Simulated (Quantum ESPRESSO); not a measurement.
**Several settings converged on CaMg (Pmm2, 4 atoms in the cell)**

```
CELL_PARAMETERS angstrom
      3.90916     0.00000     0.00000
      0.00000     5.69089     0.00000
      0.00000     0.00000     5.71262
ATOMIC_POSITIONS crystal
  Ca 0.50000 0.25000 0.75418
  Ca 0.50000 0.75000 0.25457
  Mg 0.00000 0.25000 0.24229
  Mg 0.00000 0.75000 0.75771
```

Base method: LDA (PZ), GBRV 1.5 ultrasoft (LDA) pseudopotentials (plane waves; Quantum ESPRESSO).

Base settings: ecutwfc = 40 Ry; ecutrho = 200 Ry; occupations = smearing; smearing = fd; degauss = 0.0073499 Ry; potentials = {Ca: ca_lda_v1.uspp.F.UPF, Mg: mg_lda_v1.4.uspp.F.UPF}; K_POINTS = automatic 3 2 2 0 0 0; conv_thr = 1e-10 Ry.

The count of work is k-points × plane waves × bands × iterations; it is no time. Core times come from one kind of shared machine, to one figure; runs under 30 s give none.

**The plane-wave cutoff**

Moved along: ecutrho.

The second cell is the first with its lattice scaled by 0.98.

The mesh stays at the base's, so the ladder's end is converged at best in this setting alone.

Only quantities that move along the ladder and can be compared are tabulated.

| ecutwfc | free energy less the last step's (meV/atom) | energy of the compressed cell less the first (meV/atom) | pressure (GPa) | largest difference of a force vector from the last step's (eV/Å) | count of work / last | core time / last (rough) |
|---|---|---|---|---|---|---|
| 14 Ry | 24276.71 | 671.93 | -393.80 | 0.064 | 0.057 | – |
| 22 Ry | 1601.87 | -61.58 | -44.08 | 0.004 | 0.10 | – |
| 36 Ry | 6.44 | -19.27 | -2.45 | 0.000 | 0.23 | 0.2 |
| 40 Ry | 4.93 | -19.25 | -2.29 | 0.000 | 0.25 | 0.3 |
| 48 Ry | 3.20 | -19.25 | -2.33 | 0.000 | 0.30 | 0.3 |
| 96 Ry | 0.00 | -19.27 | -2.31 | 0.000 | 1.0 | 1 |

Coarsest ecutwfc that holds the pressure within 0.2 GPa of the last step, with all finer ones: 36 Ry, at 0.23 of the last step's count of work and about 0.2 of the last step's time; the step before is off by 42 GPa.

Coarsest ecutwfc that holds the forces within 0.01 eV/Å of the last step, with all finer ones: 22 Ry, at 0.10 of the last step's count of work; the step before is off by 0.064 eV/Å.

Coarsest ecutwfc that holds the free energy within 2 meV/atom: not settled: the last two steps still differ by 3.2 meV/atom, over half the tolerance, so the ladder does not show it.

At the lowest cutoff the pressure lies 391 GPa under the last step's, the usual sign of Pulay stress in an incomplete plane-wave basis.

**The plane-wave cutoff at other steps, with the same potential files**

Moved along: ecutrho.

The second cell is the first with its lattice scaled by 0.98.

The mesh stays at the base's, so the ladder's end is converged at best in this setting alone.

Only quantities that move along the ladder and can be compared are tabulated.

```csv
ecutwfc,free energy less the last step's (meV/atom),energy of the compressed cell less the first (meV/atom),pressure (GPa),largest difference of a force vector from the last step's (eV/Å),count of work / last
18 Ry,6184.43,67.05,-130.77,0.024,0.099
28 Ry,163.33,-21.64,-8.63,0.001,0.21
34 Ry,11.79,-19.27,-2.84,0.000,0.28
60 Ry,1.76,-19.27,-2.29,0.000,0.65
80 Ry,0.00,-19.25,-2.30,0.000,1.0
```

Coarsest ecutwfc that holds the forces within 0.02 eV/Å of the last step, with all finer ones: 28 Ry, at 0.21 of the last step's count of work; the step before is off by 0.024 eV/Å.

Coarsest ecutwfc that holds the pressure within 0.2 GPa of the last step, with all finer ones: 60 Ry; the step before is off by 0.54 GPa.

Coarsest ecutwfc that holds the energy of the compressed cell less the first within 2 meV/atom of the last step, with all finer ones: 34 Ry, at 0.28 of the last step's count of work; the step before is off by 2.4 meV/atom.

At the lowest cutoff the pressure lies 128 GPa under the last step's, the usual sign of Pulay stress in an incomplete plane-wave basis.

**The relaxed cell against the cutoff**

On CaMg (Pmma, 4 atoms in the cell): atoms on their sites.

In this ladder: calculation = vc-relax; tprnfor = default; tstress = default; K_POINTS = automatic 2 3 2 0 0 0. Moved along: ecutrho.

Only quantities that move along the ladder and can be compared are tabulated.

| ecutwfc | relaxed volume (Å³/atom) | relaxation steps | core time / last (rough) |
|---|---|---|---|
| 20 Ry | 20.738 | 34 | 0.2 |
| 24 Ry | 24.170 | 9 | 0.09 |
| 28 Ry | 26.387 | 17 | 0.2 |
| 34 Ry | 27.594 | 17 | 0.3 |
| 40 Ry | 27.986 | 18 | 0.3 |
| 60 Ry | 28.386 | 18 | 0.6 |
| 80 Ry | 28.414 | 17 | 1 |

Coarsest ecutwfc that holds the relaxed volume within 0.057 Å³/atom of the last step, with all finer ones: 60 Ry; the step before is off by 0.43 Å³/atom.

At the lowest cutoff the cell relaxes to a volume 27 % smaller than at the highest.

On the base run: the starting cell comes from a database of computed structures (which also holds hypothetical and non-ambient phases and stackings), without a prior relaxation at this level. Its lattice was rescaled by up to half a per cent. One atom was moved a little off its site on purpose. Without a gap this mesh is coarse (it stands for a supercell whose shortest vector is 11 Å).
